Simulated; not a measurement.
A computed series for WSe2: pressure series

Base system: WSe2 in the 2H-MoS2 type structure (space group P6_3/mmc, No. 194; a = 3.279 Å, c = 12.786 Å; layered, stacked along the Cartesian z axis).

Cell and atoms are relaxed at each pressure.

Levels (PAW): PBE-D3(BJ) (420 eV, no SOC); r2SCAN+rVV10 (500 eV, without spin-orbit coupling).

The base cell above is that of PBE-D3(BJ); each level relaxes its own structures.

```tsv
case	band gap, PBE-D3(BJ)	band gap, r2SCAN+rVV10
pressure −1 GPa	0.95 eV	?
pressure 3 GPa	0.71 eV	0.93 eV
pressure 7 GPa	0.56 eV	0.77 eV
pressure 15 GPa	0.33 eV	?
pressure 30 GPa	zero	?
pressure 50 GPa	zero	?
pressure 75 GPa	zero	zero
pressure 100 GPa	zero	zero
```

Question: Some entries are withheld; estimate them.

Answer: 
- pressure −1 GPa, band gap, r2SCAN+rVV10: 1.24 eV
- pressure 15 GPa, band gap, r2SCAN+rVV10: 0.54 eV
- pressure 30 GPa, band gap, r2SCAN+rVV10: 0.20 eV
- pressure 50 GPa, band gap, r2SCAN+rVV10: zero

The two levels differ by at most about 0.28 eV. Near ties aside, they put the cases in the same order.

The mesh was chosen for an insulator and is coarse for the gapless case. With W present, leaving out spin-orbit coupling can change the band edges. Load acts through the strain it causes; cell and atoms are relaxed under it. Whether these cells are dynamically stable was not tested. No other phases were tried under pressure. The final runs are not spin-polarised. A zero or small gap of WSe2 under pressure 30 GPa, WSe2 under pressure 50 GPa and WSe2 under pressure 75 GPa can be the functional's error rather than a property of the material.
